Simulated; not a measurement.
The parent structure is SnS in the GeS type structure (space group Pnma, No. 62; a = 10.912 Å, b = 3.954 Å, c = 4.111 Å).

Levels (PAW, earlier PAW set): PBEsol-D3(BJ) (420 eV, no SOC); HSE06 (420 eV, no SOC).

Its gap is 0.30 eV with PBEsol-D3(BJ) and 0.60 eV with HSE06.

Perturbation: C takes the place of Sn on all its sites; the structure is relaxed again.

With PBEsol-D3(BJ) the gap becomes 0.80 eV.

Question: If the HSE06 correction stayed the same, what would the HSE06 gap be, and what does the HSE06 run give?

Answer: A rigid correction of +0.30 eV gives 1.10 eV. The HSE06 run gives 1.72 eV, so the correction itself changes by +0.62 eV.

Single points use the geometry relaxed with PBEsol-D3(BJ). HSE06 gaps are upper bounds (no full band path). Whether these cells are dynamically stable was not tested. As relaxed here, CS is a hypothetical phase, not in the database extracts checked. CS changed shape or symmetry markedly on relaxing and may have left the parent's structure type.
